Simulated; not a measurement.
The parent structure is MoSi₂ (space group P6_222, No. 180; a = 4.613 Å, c = 6.609 Å; a cell from a computed database, its experimental status unchecked). Axes: x lies along a and z along c of the hexagonal cell.

All numbers come from PBE (plane waves to 420 eV, PAW, no SOC), earlier PAW set.

Base values:

```
Quantity   Result
--------  -------
Band gap  0.06 eV
```

Now apply this change: compressive biaxial strain of 3.60 % in the plane normal to [001], as in epitaxy on a mismatched substrate; the out-of-plane cell vector and the atoms relax.

Q: What does the calculation give for the out-of-plane strain and band gap after the change?

A: The out-of-plane strain is +2.33 %; the band gap grows by 0.15 eV, from 0.06 eV to 0.21 eV.

Whether these cells are dynamically stable was not tested. A zero or small gap of MoSi2 can be the functional's error rather than a property of the material.

The program is an electronic-structure code.
